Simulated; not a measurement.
Structures of equal composition on the (111) surface of diamond (C plane on top): (√3x√3)R30° Sn adatom at H3; (√3x√3)R30° Sn adatom at T4. The slabs share one bottom face, and each structure is named by its start. These are constructed structures in small cells; real faces may alloy, dewet or reconstruct in larger ones, and not all known structures of the face are among them. Slabs of about 9 Å, Fermi-Dirac smearing of 0.025 eV. Bottom of the slabs: H caps. Relaxed from the named starts with such symmetry as they have, on meshes of like density; energies extrapolated to zero smearing; spin only where a row says so; no spin-orbit coupling, no U. Brackets mark spin-polarised runs, whose order is one that fits the cell. Where a second, spin-polarised start was run, the lower counts.

Level of theory: r2SCAN, at the PBE geometry (plane waves to 500 eV, PAW).

Rank these by energy per 1x1 cell (lowest first), as r2SCAN, at the PBE geometry gives it.

(√3x√3)R30° Sn adatom at T4 (0.000 eV [spin, 1.0 μB a cell], a narrow gap of 0.08 eV by band count), (√3x√3)R30° Sn adatom at H3 (0.079 eV [spin, 0.8 μB a cell], no gap on the mesh)
